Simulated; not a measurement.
WN: response to strain

Take WN (space group P-6m2, No. 187; a = 2.842 Å, c = 2.878 Å; relaxed with 0.1 eV smearing) as the base. Axes: x lies along a and z along c of the hexagonal cell.

Strains are applied to the cell and any free atomic positions relax; under biaxial strain the out-of-plane vector relaxes too; under stress the whole cell relaxes.

Calculations: PBEsol/PAW, no SOC, earlier PAW set.

Notes on the quantities. energy relative to the base: free energy F.

| variant | energy relative to the base | shortest interatomic distance | space group |
|---|---|---|---|
| base | 0 meV/atom | 2.182 Å | P-6m2 (No. 187) |
| biaxial strain −4.44 %, plane normal [001], relaxed out of plane | – | ___ | P-6m2 (No. 187) |
| uniaxial strain ε_xx = −0.80 % | ___ | ___ | Amm2 (No. 38) |
| uniaxial strain ε_yy = +2.51 % | ___ | 2.192 Å | Amm2 (No. 38) |
| uniaxial stress, 2 GPa compression along x | +0.2 meV/atom | 2.181 Å | Amm2 (No. 38) |
| uniaxial stress, 1 GPa compression along x | +0.1 meV/atom | 2.182 Å | Amm2 (No. 38) |
| uniaxial stress, 8 GPa tension along x | +3.8 meV/atom | 2.178 Å | Amm2 (No. 38) |

Q: Complete the table.

A: 
- biaxial strain −4.44 %, plane normal [001], relaxed out of plane, shortest interatomic distance: 2.162 Å
- uniaxial strain ε_xx = −0.80 %, energy relative to the base: +1.4 meV/atom
- uniaxial strain ε_xx = −0.80 %, shortest interatomic distance: 2.176 Å
- uniaxial strain ε_yy = +2.51 %, energy relative to the base: +13 meV/atom

Beyond what the load breaks, stability against distortions was not tested. The final runs are not spin-polarised. An odd electron count without spin: WN.
